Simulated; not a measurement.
Ga interstitial in wurtzite GaN (the name describes the start): one set of geometries, relaxed with PBE, evaluated (PAW, plane waves to 420 eV, 500 eV under r2SCAN) with PBE, r2SCAN.

Details: 96-site cell; 2×2×2 shifted k-points; start: void with 3N nearest; finite-size errors of tenths of an eV; flagged in the runs: a host whose relaxation on this sampling wasn't shown to rest, a strain field that reaches the edge of the cell.

```csv
quantity,PBE,r2SCAN
host gap (eV),1.71,[?]
ε(+2/+1) above the VBM (eV),not bound,not settled
carrier at charge +1,electron in a host band,[?]
```

**Question.** Given the lower rungs, what does r2SCAN give?

**Answer.** 
- host gap (eV), r2SCAN: 2.12
- carrier at charge +1, r2SCAN: bound

"Not bound" means that the carrier spreads over host band states in this cell; a shallow level, bound over tens of ångströms, can't be resolved here.

The program is a first-principles code.
